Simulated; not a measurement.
CuI (P6_3mc), the program with PBEsol with spin-orbit coupling, rigid bands. Band gap 1.05 eV, N_c = 1.44e18 cm⁻³ and N_v = 1.52e19 cm⁻³ at 300 K, conductivity masses along y (a = (4.19, 0.00, 0.00) Å; b = (-2.09, 3.63, 0.00) Å; c = (0.00, 0.00, 6.90) Å) of 0.159 mₑ (electrons) and 0.647 mₑ (holes). Take k_BT = 0.02585 eV.

Problem. A film of it is 5 nm thick, with its normal along the direction named. Estimate the confinement energies in an infinite well.

Solution. ħ²π²/(2m t²) = 0.376 eV·nm²/(m/mₑ × t²) gives 94.6 meV for electrons and 23.2 meV for holes, so the gap would widen to about 1.17 eV. Finite barriers and nonparabolic bands lower this, and with several valleys or bands the heaviest mass along the normal sets the lowest level, not this average.

Problem. Find the intrinsic carrier density and the intrinsic Fermi level.

Solution. n_i = √(N_c N_v) exp(−E_g/2k_BT) = 4.68e18 × exp(−20.31) = 7.1e9 cm⁻³. The level lies (k_BT/2) ln(N_v/N_c) = 30 meV from mid-gap (positive towards the conduction band). Each 0.1 eV added to the gap lowers n_i by a factor of 6.9.

Problem. What built-in voltage has an abrupt junction with N_A = 1e17 and N_D = 1e17 cm⁻³, all dopants ionised?

Solution. V_bi = E_g/e − (k_BT/e) ln(N_c N_v/(N_A N_D)) = 1.05 − 0.02585 × 7.69 = 0.85 V, for the computed gap.

Rigid bands with the computed gap; masses take one relaxation time for all states.

Formula and space group known from diffraction (Crystallography Open Database), not checked to be the room-temperature form: CuI (P6_3mc).
